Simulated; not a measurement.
(GaSb)7/(CdSe)7 zinc blende (110) superlattice on InP (CdSe held in this type, which need not be the stable form)

A (110) superlattice of 7 layers of GaSb and 7 of CdSe (both in the zinc blende type), in-plane lattice that of InP; the cell holds Ga7Sb7Cd7Se7 (CdSe held in this type, which need not be the stable form).

Calculation: PBE (plane waves to 420 eV, PAW). No spin–orbit coupling; with elements this heavy it can move edges by tenths of an eV. Its k-point mesh 7×5×1, Fermi–Dirac width 0.01 eV.

```
Property                                                                                           Value
-----------------------------------------------------------------------  -------------------------------
period                                                                                           31.73 Å
in-plane lattice vector                                                                          4.215 Å
strain of bulk GaSb held on this lattice, in plane and along the normal  -4.09 and -4.17 %, then +2.89 %
strain of bulk CdSe held on this lattice, in plane and along the normal  -3.80 and -3.88 %, then +3.92 %
PBE gap on the k-point mesh alone (the gap closes at other points)                               0.21 eV
```

```
CELL_PARAMETERS angstrom
      4.21475     0.00000     0.00000
      0.00000     5.95575     0.00000
      0.00000     0.00000    31.72851
ATOMIC_POSITIONS crystal
  Ga 0.00000 0.97540 0.00169
  Sb 0.50000 0.23328 0.00131
  Ga 0.50000 0.45952 0.07287
  Sb 0.00000 0.72217 0.07158
  Ga 0.00000 0.96101 0.14297
  Sb 0.50000 0.22312 0.14380
  Ga 0.50000 0.46174 0.21457
  Sb 0.00000 0.72400 0.21457
  Ga 0.00000 0.96101 0.28617
  Sb 0.50000 0.22312 0.28534
  Ga 0.50000 0.45952 0.35628
  Sb 0.00000 0.72217 0.35756
  Ga 0.00000 0.97540 0.42745
  Sb 0.50000 0.23328 0.42783
  Cd 0.50000 0.51013 0.49834
  Se 0.00000 0.78414 0.49815
  Cd 0.00000 0.02569 0.57053
  Se 0.50000 0.29166 0.57167
  Cd 0.50000 0.52383 0.64333
  Se 0.00000 0.79152 0.64235
  Cd 0.00000 0.02168 0.71457
  Se 0.50000 0.28965 0.71457
  Cd 0.50000 0.52383 0.78581
  Se 0.00000 0.79152 0.78679
  Cd 0.00000 0.02569 0.85862
  Se 0.50000 0.29166 0.85747
  Cd 0.50000 0.51013 0.93080
  Se 0.00000 0.78414 0.93100
```
